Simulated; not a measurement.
# MgS: biaxial strain −4.72 %, plane normal [001], relaxed out of plane

Base system: MgS in the rock salt structure (space group Fm-3m, No. 225; a = 5.2296 Å). Axes: x, y, z lie along the cube axes.

Perturbation: compressive biaxial strain of 4.72 % in the plane normal to [001], as in epitaxy on a mismatched substrate; the out-of-plane cell vector and the atoms relax.

The values are results of plane-wave PAW DFT at the PBE level (unnamed code 420 eV), no spin-orbit coupling, earlier PAW set, not measurements. Settings: 11×11×11 k-points, 0.05 eV Fermi–Dirac smearing.

| quantity | base | changed | shift |
|---|---|---|---|
| volume per atom | 17.88 Å³ | 16.74 Å³ | -1.14 Å³ |
| space group | Fm-3m (No. 225) | I4/mmm (No. 139) | – |
| energy relative to the base (free energy F) | 0 meV/atom | +47 meV/atom | +47 meV/atom |
| pressure (mean of the normal stresses, compression positive) | 0.00 GPa | 6.69 GPa | +6.681 GPa |
| band gap | 2.76 eV | 2.63 eV | -0.13 eV |
| gap character | – | indirect, Γ → X | – |
| smallest direct gap | 3.60 eV | 3.95 eV | +0.344 eV |
| electron mass | 0.52 mₑ along k, 0.29 mₑ across (at X) | 0.50 mₑ along k, 0.31 mₑ across (at X) | – |
| hole mass | – | 0.23 mₑ out of plane, 1.0 mₑ in plane (at Γ) | – |
| valence-band top at Γ (three highest levels, from the VBM) | 0.00, 0.00, 0.00 eV | 0.00, -0.28, -0.28 eV | – |
| valley order (the lowest conduction-band minima on the path, energy above the VBM, named in the base's zone) | X along ⟨100⟩ 2.76 eV; Γ 3.60 eV | X along [100] 2.63 eV; X along [001] 3.11 eV; Γ 3.95 eV | – |
| out-of-plane strain | – | +3.14 % | – |
| ratio −ε⊥/ε∥ | – | 0.66 | – |

Effective masses come from finite differences of ±0.01 Å⁻¹. Along k means along the line from Γ to the band edge. No phonon test of stability was made. k-point labels follow each cell's own Brillouin zone.
